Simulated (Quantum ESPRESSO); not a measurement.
## Parameter sweep on Ge₃N₄ (P6_3/m, 14 atoms in the cell)

```
CELL_PARAMETERS angstrom
      8.06542     0.00000     0.00000
     -4.03271     6.98486     0.00000
      0.00000     0.00000     3.08907
ATOMIC_POSITIONS crystal
  Ge 0.82915 0.23548 0.75000
  Ge 0.17085 0.76452 0.25000
  Ge 0.59367 0.82915 0.25000
  Ge 0.40633 0.17085 0.75000
  Ge 0.76452 0.59367 0.75000
  Ge 0.23548 0.40633 0.25000
  N  0.66667 0.33333 0.75000
  N  0.33333 0.66667 0.25000
  N  0.66963 0.97272 0.75000
  N  0.33037 0.02728 0.25000
  N  0.69691 0.66963 0.25000
  N  0.30309 0.33037 0.75000
  N  0.02728 0.69691 0.75000
  N  0.97272 0.30309 0.25000
```

Base run A: Quantum ESPRESSO 7.5 with PBEsol, PseudoDojo standard norm-conserving (PBESOL) pseudopotentials, self-consistent single point.

Its settings: ecutwfc = 85 Ry; occupations = smearing; smearing = gauss; degauss = 0.0036749 Ry; potentials = {Ge: Ge.upf, N: N.upf}; K_POINTS = automatic 2 2 5 0 0 0; conv_thr = 1e-10 Ry; mixing_beta = 0.7.

The starting cell comes from a database of computed structures (which also holds hypothetical and non-ambient phases and stackings), without a prior relaxation at this level. Its lattice was rescaled by a random factor within 2.5 % of one.

ΔF is the free energy per atom less that of run A. 

Run A gave: pressure (GPa) -0.74; largest force (eV/Å) 0.031; gap on the mesh (eV) 2.093; iterations 13.

Runs:
- B: diagonalization: default → cg
- C: diagonalization: default → paro
- D: diagonalization: default → rmm-davidson
- E: diagonalization: default → rmm-paro
- F: diago_david_ndim: default → 3
- G: diago_david_ndim: default → 4
- H: diago_full_acc: default → true

Task: Which runs reach the base run's state, and which is quickest in iterations?

Result: Runs B, C, D, E, F, G, H reached the same state as A (within 1 meV/atom). The fewest iterations to that state were 11 (C, F, G); the most were 25.

```json
[
 {"run": "A", "ΔF (meV/atom)": "0.00", "pressure (GPa)": "-0.74", "largest force (eV/Å)": "0.031", "gap on the mesh (eV)": "2.093", "iterations": "13"},
 {"run": "B", "ΔF (meV/atom)": "0.00", "pressure (GPa)": "-0.74", "largest force (eV/Å)": "0.031", "gap on the mesh (eV)": "2.093", "iterations": "17"},
 {"run": "C", "ΔF (meV/atom)": "0.00", "pressure (GPa)": "-0.74", "largest force (eV/Å)": "0.031", "gap on the mesh (eV)": "2.093", "iterations": "11"},
 {"run": "D", "ΔF (meV/atom)": "0.00", "pressure (GPa)": "-0.74", "largest force (eV/Å)": "0.031", "gap on the mesh (eV)": "2.093", "iterations": "25"},
 {"run": "E", "ΔF (meV/atom)": "0.00", "pressure (GPa)": "-0.74", "largest force (eV/Å)": "0.031", "gap on the mesh (eV)": "2.093", "iterations": "21"},
 {"run": "F", "ΔF (meV/atom)": "0.00", "pressure (GPa)": "-0.73", "largest force (eV/Å)": "0.031", "gap on the mesh (eV)": "2.093", "iterations": "11"},
 {"run": "G", "ΔF (meV/atom)": "0.00", "pressure (GPa)": "-0.73", "largest force (eV/Å)": "0.031", "gap on the mesh (eV)": "2.093", "iterations": "11"},
 {"run": "H", "ΔF (meV/atom)": "0.00", "pressure (GPa)": "-0.74", "largest force (eV/Å)": "0.031", "gap on the mesh (eV)": "2.093", "iterations": "13"}
]
```
